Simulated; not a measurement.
Start from Rh$_{2}$Ge (space group Pnma, No. 62; a = 5.4147 Å, b = 4.0055 Å, c = 7.5755 Å).

Structures relaxed with PBEsol, no spin-orbit coupling, earlier PAW set.

Base:

Simulated powder pattern, Cu Kα, λ = 1.54184 Å (kinematic, ideal powder, no thermal factors, no anomalous dispersion; the 8 strongest lines at most, above 2 %, up to 2θ = 90°):

| 2θ (°) | I/Imax (%) | hkl |
|---|---|---|
| 36.63 | 30 | (112) |
| 39.37 | 19 | (103) |
| 40.20 | 55 | (210) |
| 40.98 | 33 | (202) |
| 42.01 | 82 | (211) |
| 42.31 | 100 | (013) |
| 45.28 | 56 | (020) |
| 49.35 | 24 | (203) |

Perturbation: a hydrostatic pressure of 7 GPa.

After the change:

Simulated powder pattern, Cu Kα, λ = 1.54184 Å (kinematic, ideal powder, no thermal factors, no anomalous dispersion; the 8 strongest lines at most, above 2 %, up to 2θ = 90°):

| 2θ (°) | I/Imax (%) | hkl |
|---|---|---|
| 36.96 | 27 | (112) |
| 39.72 | 18 | (103) |
| 40.69 | 56 | (210) |
| 41.46 | 32 | (202) |
| 42.50 | 79 | (211) |
| 42.64 | 100 | (013) |
| 45.64 | 55 | (020) |
| 49.88 | 24 | (203) |

The indices refer to the base's conventional cell; one index is shown for lines that coincide.

Load acts through the strain it causes; cell and atoms are relaxed under it. Whether these cells are dynamically stable was not tested. Competing high-pressure phases were not computed. All final runs are without spin polarisation.
